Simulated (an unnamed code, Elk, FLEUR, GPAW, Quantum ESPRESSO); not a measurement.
## Co3Os (I4/mmm, 4 atoms in the cell) computed with different codes at matched settings

Self-consistent single point.

```yaml
crystal:
  lattice:
    - [-1.82926, 1.82926, 3.64722]
    - [1.82926, -1.82926, 3.64722]
    - [1.82926, 1.82926, -3.64722]
  atoms:
    - { symbol: Co, position: [0.75000, 0.25000, 0.50000], spin: 3.0 }
    - { symbol: Co, position: [0.25000, 0.75000, 0.50000], spin: 3.0 }
    - { symbol: Co, position: [0.50000, 0.50000, 0.00000], spin: 3.0 }
    - { symbol: Os, position: [0.00000, 0.00000, 0.00000] }
```
(The spins are starting values, not results.)

All programs got the same cell, k-point mesh and kind of occupations, and the same starting moments (in the unnamed code's words: kpoints.mp_grid.grid = 7 7 7; magnetization.spin_polarized = true; scf.occupations.method = gaussian; scf.occupations.width = 0.272 eV); potentials, basis and cutoffs are each program's usual ones.

| code | model | pressure (GPa) | size of the net moment (μB/atom) | cutoff |
|---|---|---|---|---|
| Quantum ESPRESSO | PBEsol, SSSP 1.1.2 efficiency (PBE) pseudopotentials | -25.03 | 0.69 | 50 Ry |
| unnamed code | PBEsol, PAW files made with PBE | -25.06 | 0.60 | 420 eV |
| Elk | PBEsol, all-electron FP-LAPW, Elk's shipped species files, APW+lo basis with extra local orbitals | – | 0.56 | rgkmax 7.5 |
| GPAW | PBEsol, GPAW PAW datasets PBEsol (made by gpaw-setup) | -24.46 | 0.60 | 800 eV |
| FLEUR | PBEsol, all-electron FLAPW (FLEUR), scalar-relativistic valence | – | 0.58 | Kmax 3.5 1/bohr |

A dash marks a value that a program does not give, or that is left out as unsure.

The spread over the programs that give each value: pressure within 0.60 GPa; size of the net moment within 0.13 μB/atom.

The starting cell comes from a database of computed structures (which also holds hypothetical and non-ambient phases and stackings), without a prior relaxation at this level. Its lattice was rescaled by a random factor within 2.5 % of one. On the unnamed code's run: Spin-orbit coupling is off. The magnetic order is the one reached from the typed start; others were not searched systematically. In the base run, with a pressure of about -25 GPa the cell is away from its equilibrium volume at this level.

**Question.** Why do the programs differ, and what cannot be compared?

**Answer.** Differences of this kind can come from the potentials, where these differ, and from what each basis and cutoff leave unconverged. The valence holds different numbers of electrons (Quantum ESPRESSO 67, the unnamed code 67, GPAW 41, FLEUR 59). The zero of total energies and Fermi levels follows the potentials and each program's conventions, so they are not compared here. Elk and FLEUR treat all electrons, but the usual bases taken here (sphere radii, linearisation, local orbitals, empty states) were not tested for convergence, so the values are no reference for the others. The unnamed code's pressure is given at a fixed set of plane waves, as the other plane-wave codes print theirs; with its correction for the finite basis it is -24.96 GPa. Site moments depend on each program's spheres or projections; the total moment of the cell does not.

Left out of this page: ABINIT (stopped by limits of time or memory); SIESTA (unsound by tests on forces, stress, charge or solver warnings).

Keys are those of the unnamed code.
